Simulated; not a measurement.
Consider GaN in the zinc blende structure (space group F-43m, No. 216; a = 4.549 Å). Axes: x, y, z lie along the cube axes.

Modification: a pure shear with ε_xz = ε_zx = -0.0302, atoms relaxed at fixed cell.

Levels (PAW, earlier PAW set): PBE (420 eV, scalar-relativistic without spin-orbit coupling); r2SCAN (500 eV, no SOC); HSE06 (420 eV, without spin-orbit coupling); PBE+SOC (420 eV, with spin-orbit coupling); HSE06+SOC (420 eV, spin-orbit coupling included).

One geometry, relaxed with PBE, under each level:

The valence-band top lists the three highest levels at Γ (Kramers pairs under SOC), from the VBM.

```tsv
level	band gap	lowest conduction level above the VBM at special points	valence-band top at Γ	pressure
PBE	1.28 eV	Γ 1.28 eV; X 2.97 eV; T 3.13 eV; R 3.97 eV	0.00, -0.22, -0.37 eV	0.25 GPa
r2SCAN	1.67 eV	Γ 1.67 eV; X 3.37 eV; T 3.54 eV; R 4.49 eV	–	-5.88 GPa
HSE06	2.49 eV	Γ 2.49 eV; X 4.06 eV; T 4.22 eV	–	–
PBE+SOC	1.28 eV	Γ 1.28 eV; X 2.97 eV; T 3.13 eV; R 3.97 eV	0.00, -0.22, -0.37 eV	0.22 GPa
HSE06+SOC	2.49 eV	Γ 2.49 eV; X 4.06 eV; T 4.22 eV	0.00, -0.21, -0.35 eV	–
```

Single points use the geometry relaxed with PBE. Their cutoffs differ, which shifts pressures a little. The spin-orbit shifts are approximate. The cells carry an imposed strain or load. Whether these cells are dynamically stable was not tested. This is not the structure that GaN has at room temperature and ambient pressure. Labels are those of the standard path for the cell's own space group.
